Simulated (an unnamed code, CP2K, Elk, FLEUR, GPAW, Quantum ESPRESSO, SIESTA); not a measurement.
# One structure in several programs: GeTe (R3m, 2 atoms in the cell)

Self-consistent single point.

```xyz
2
Lattice="2.0543 1.1860 3.6084 -2.0543 1.1860 3.6084 0.0000 -2.3721 3.6084" Properties=species:S:1:pos:R:3 pbc="T T T"
Ge     0.0000     0.0000    10.7411
Te     0.0000     0.0000     5.7241
```

All programs got the same cell, k-point mesh and kind of occupations (some realise fixed ones as a very narrow smearing) (in the unnamed code's words: kpoints.mp_grid.grid = 10 10 10; scf.occupations.method = fixed); potentials, basis and cutoffs are each program's usual ones.

```tsv
code	model	pressure (GPa)	largest force (eV/Å)	gap on the mesh (eV)	k-points	cutoff
GPAW	PBE, GPAW PAW datasets PBE (gpaw-data 1.0.1)	3.96	0.475	0.477	116	550 eV
Elk	PBE, all-electron FP-LAPW, Elk's shipped species files, LAPW+lo basis	–	–	0.462	220	rgkmax 8
unnamed code	PBE, PAW files	4.23	0.453	0.472	116	default
Quantum ESPRESSO	PBE, PSlibrary PAW (PBE) pseudopotentials	4.27	0.483	0.471	116	40 Ry
FLEUR	PBE, all-electron FLAPW (FLEUR), scalar-relativistic valence	–	–	0.466	116	Kmax 4.1 1/bohr
SIESTA	GGA PBE, numerical atomic orbitals TZP, PseudoDojo PBE standard norm-conserving potentials (rewritten from UPF to PSML)	5.50	0.860	0.478	560	grid 350 Ry
CP2K	PBE, GPW, DZVP-MOLOPT-SR-GTH basis, GTH-PBE potentials (GTH_POTENTIALS)	5.26	0.511	0.479	504	grid 400 Ry
```

Size of the force on each atom (eV/Å): Sizes of forces hide their directions.

```
code                Ge1    Te2
----------------  -----  -----
GPAW              0.459  0.475
unnamed           0.453  0.453
Quantum ESPRESSO  0.483  0.483
SIESTA            0.858  0.860
CP2K              0.511  0.511
```

A dash marks a value that a program does not give, or that is left out as unsure.

Gaps are read on the mesh.

The spread over the programs that give each value: pressure within 1.54 GPa; largest force within 0.407 eV/Å; gap on the mesh within 0.017 eV.

The starting cell comes from a database of computed structures (which also holds hypothetical and non-ambient phases and stackings), without a prior relaxation at this level. Its lattice was rescaled by a random factor within 2.5 % of one. On the unnamed code's run: Spin-orbit coupling is off. In the base run, with a pressure of about 4 GPa the cell is away from its equilibrium volume at this level.

Problem. Why do the programs differ, and what cannot be compared?

Solution. Differences of this kind can come from the potentials, where these differ, and from what each basis and cutoff leave unconverged. The valence holds different numbers of electrons (GPAW 10, the unnamed code 30, Quantum ESPRESSO 10, FLEUR 30, SIESTA 30, CP2K 10). The zero of total energies and Fermi levels follows the potentials and each program's conventions, so they are not compared here. SIESTA and CP2K use small atom-centred bases, whose incompleteness enters pressures, forces and empty levels differently from a plane-wave cutoff. Elk and FLEUR treat all electrons, but the usual bases taken here (sphere radii, linearisation, local orbitals, empty states) were not tested for convergence, so the values are no reference for the others. The unnamed code's pressure is given at a fixed set of plane waves, as the other plane-wave codes print theirs. The programs reduce the same mesh by symmetry to different extents, which changes the work and not the result. In the pressure, SIESTA (by 1.27) and CP2K (by 1.03) lie more than 1 GPa from the median of the plane-wave programs. In the force vectors, SIESTA (by 0.399) lies more than 0.08 eV/Å from the median of the plane-wave programs.

Left out of this page: ABINIT (failed or unconverged).

Keys are those of the unnamed code.
